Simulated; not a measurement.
A short convergence ladder for BaS3 (P-42_1m, 8 atoms in the cell)

```
CELL_PARAMETERS angstrom
      6.97282     0.00000     0.00000
      0.00000     6.97282     0.00000
      0.00000     0.00000     4.22866
ATOMIC_POSITIONS crystal
  Ba 0.50000 0.50000 0.00000
  Ba 0.00000 0.00000 0.00000
  S  0.67788 0.82212 0.47519
  S  0.82212 0.32212 0.52481
  S  0.32212 0.17788 0.47519
  S  0.17788 0.67788 0.52481
  S  0.50000 0.00000 0.21151
  S  0.00000 0.50000 0.78849
```

Base method: LDA (PW92), default PAW files made with PBE (plane waves).

Base settings: basis.ecutwfc = 420 eV; kpoints.mp_grid.grid = 4 4 6; hamiltonian.xc = lda; hamiltonian.pseudopotentials = {kind: paw} (the program's default PAW files); scf.occupations.method = fermi_dirac; scf.occupations.width = 0.01 eV.

**The force threshold of a relaxation**

On BaS₃ (Cmm2, 8 atoms in the cell): one atom moved by 0.15 angstrom.

In this ladder: relax = atoms.

The mesh stays at the base's, so the ladder's end is converged at best in this setting alone.

Only quantities that move along the ladder and can be compared are tabulated. The largest force left is the length of an atom's force vector, while the threshold is tested on single components, so the length can end above it.

| relax.f_tol | free energy less the last step's (meV/atom) | largest force left (eV/Å) | relaxation steps |
|---|---|---|---|
| 0.2 eV/Å | 2.14 | 0.2746 | 3 |
| 0.05 eV/Å | 0.05 | 0.0536 | 3 |
| 0.02 eV/Å | 0.00 | 0.0023 | 4 |
| 0.001 eV/Å | 0.00 | 0.0000 | 6 |

Coarsest relax.f_tol that holds the largest force left within 0.02 eV/Å of the last step, with all finer ones: 0.02 eV/Å; the step before is off by 0.054 eV/Å.

Coarsest relax.f_tol that holds the free energy within 1 meV/atom of the last step, with all finer ones: 0.05 eV/Å; the step before is off by 2.1 meV/atom.

On the base run: the starting cell comes from a database of computed structures (which also holds hypothetical and non-ambient phases and stackings), without a prior relaxation at this level. Its lattice was rescaled by up to half a per cent. In the base run, with a pressure of about -4 GPa the cell is away from its equilibrium volume at this level.

Keys are those of the program.
